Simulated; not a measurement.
InP (I-4m2), r2SCAN with spin-orbit coupling, rigid bands run with an electronic-structure code: Condition of this run: uniaxial stress along [001] of -3 GPa (compression positive) (the target of the relaxation). band gap 0.88 eV, N_c = 5.40e17 cm⁻³ and N_v = 1.07e19 cm⁻³ at 300 K, conductivity masses along y (a = (0.00, 2.89, 3.08) Å; b = (2.89, 0.00, 3.08) Å; c = (2.89, 2.89, 0.00) Å) of 0.0785 mₑ (electrons) and 0.364 mₑ (holes). Take k_BT = 0.02585 eV.

Problem. What thermal injection velocity √(2k_BT/πm) limits a ballistic channel along the direction named?

Solution. 1.92e7 cm/s for electrons and 8.92e6 cm/s for holes, a ratio of √(m_h/m_e) = 2.15, for dilute carriers.

Problem. Find the intrinsic carrier density and the intrinsic Fermi level.

Solution. n_i = √(N_c N_v) exp(−E_g/2k_BT) = 2.40e18 × exp(−17.02) = 9.8e10 cm⁻³. The level lies (k_BT/2) ln(N_v/N_c) = 39 meV from mid-gap (positive towards the conduction band). Each 0.1 eV added to the gap lowers n_i by a factor of 6.9.

Rigid, parabolic bands with the computed gap; masses take one relaxation time for all states. Geometry: cell and atoms relaxed with PBEsol.
